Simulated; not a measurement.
The reference is MoTe$_{2}$ in the 2H-MoS2 type structure (space group P6_3/mmc, No. 194; layered, stacked along the Cartesian z axis).

MoTe₂ is modelled in the hexagonal space group P6₃/mmc (No. 194), Pearson symbol hP6. Lattice parameters: a = b = 3.5421 Å, c = 14.1819 Å, α = β = 90.00°, γ = 120.00°. Mo on 2d has 6 Te at 2.721 Å (trigonal prismatic). Te on 4f sees 3 Mo at 2.721 Å (trigonal pyramidal). (Neighbours: up to the widest gap in distance over summed covalent radii, below 1.35, at either atom; cation-cation and far metal-metal contacts left out.)

Calculations: r2SCAN+rVV10 (PAW, no spin-orbit coupling).

Base values:

```
Property                                      Value
-------------------  ------------------------------
Lattice parameter a                         3.542 Å
c/a ratio                                     4.004
Band gap                                    0.87 eV
Gap character        indirect, Γ → K–Γ (40 % along)
```

Now apply this change: the layers are restacked (two layers a cell, second turned by 180° and shifted by a/√3 one way, start P6_3/mmc; a/√3 is a third of the long diagonal of a hexagonal layer's cell, and shifts in brackets are in units of the in-plane vectors) and relaxed.

Starting cell:

```xyz
6
Lattice="-1.7711 -3.0676 0.0000 -1.7711 3.0676 0.0000 0.0000 0.0000 -14.1819" Properties=species:S:1:pos:R:3 pbc="T T T"
Te    -1.7711     1.0225     0.0000
Mo    -1.7711    -1.0225   -12.3875
Te    -1.7711     1.0225   -10.5930
Te    -3.5421     0.0000    -7.0910
Mo    -1.7711    -1.0225    -5.2965
Te    -3.5421     0.0000    -3.5020
```

Question: What does the calculation give for the lattice parameter a after the change?

Answer: The lattice parameter a grows by 0.005 Å to 3.547 Å.

Question: How does this affect the c/a ratio?

Answer: The c/a ratio rises by 0.082 to 4.086.

Question: What does the calculation give for the band gap after the change?

Answer: The band gap goes up by 0.14 eV, from 0.87 eV to 1.01 eV.

Question: What does the calculation give for the gap character after the change?

Answer: The gap character (in this cell's own zone, which can be folded) remains indirect, Γ → K–Γ (40 % along).

Spin-orbit coupling, missing from the scalar runs, can matter with Te. Stability against distortions was not tested.
